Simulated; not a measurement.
Base system: CrCuO₂ (space group R-3m, No. 166; ferromagnetic).

```xyz
4
Lattice="1.5064 0.8697 5.7039 -1.5064 0.8697 5.7039 0.0000 -1.7394 5.7039" Properties=species:S:1:pos:R:3 pbc="T T T"
Cu     0.0000     0.0000     0.0000
Cr     0.0000     0.0000     8.5559
O      0.0000     0.0000     1.8556
O      0.0000     0.0000    15.2562
```

Cartesian axes are those of the cell as printed.

Computed with PBE/PAW, spin-orbit coupling left out.

Strains are applied to the cell and any free atomic positions relax.

One change was made to it. Results:

| quantity | base | after |
|---|---|---|
| band gap | 1.08 eV | 1.07 eV |
| energy relative to the base (free energy F) | 0 meV/atom | +10 meV/atom |
| pressure (mean of the normal stresses, compression positive) | 0.0 GPa | 7.6 GPa |

**Question.** Name the change that was made.
A. isotropic strain +5.17 %
B. uniaxial strain ε_xx = −2.11 %
C. uniaxial strain ε_yy = −2.57 %
D. isotropic strain −1.36 %

**Answer.** D, isotropic strain −1.36 %. For comparison, the energy relative to the base in the other runs: isotropic strain +5.17 % gives +119 meV/atom; uniaxial strain ε_yy = −2.57 % gives +5.6 meV/atom; uniaxial strain ε_xx = −2.11 % gives +3.8 meV/atom.

Stability against distortions was not tested. No Hubbard U is applied and the magnetic state is the run's own (CrCuO2 ferromagnetic); other magnetic orders, which need larger cells, were not tried and can change the gap. A gap here joins edges of opposite spin (a spin-flip gap).
